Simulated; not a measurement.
Take KBr in the zinc blende structure (space group F-43m, No. 216; a hypothetical phase, not in the database extracts checked) as the base.

```
CELL_PARAMETERS angstrom
      0.00000     3.65560     3.65560
      3.65560     0.00000     3.65560
      3.65560     3.65560     0.00000
ATOMIC_POSITIONS crystal
  Br 0.75000 0.75000 0.75000
  K  0.00000 0.00000 0.00000
```

All numbers come from PBEsol, scalar-relativistic without spin-orbit coupling.

For the base:

```
Quantity                                 Value
-----------------------------  ---------------
Band gap                               4.33 eV
Electron mass                   0.49 mₑ (at Γ)
Gap character           indirect, Γ–K line → Γ
Width of the top valence band          0.02 eV
```

The change: an isotropic linear strain of −5.83 %, atoms relaxed at fixed cell.

Task: What does the calculation give for the band gap, energy relative to the base, electron mass, gap character and width of the top valence band after the change?

Result: The band gap rises by 0.25 eV, from 4.33 eV to 4.58 eV; the energy grows by 58 meV/atom; the electron mass becomes 0.45 mₑ (at Γ) (base: 0.49 mₑ (at Γ)); the gap character goes from indirect, Γ–K line → Γ (valence band maximum between Γ and K) to indirect, X → Γ; the width of the top valence band grows by 0.06 eV to 0.08 eV.

Effective masses come from finite differences of ±0.01 Å⁻¹. Stability against distortions was not tested.
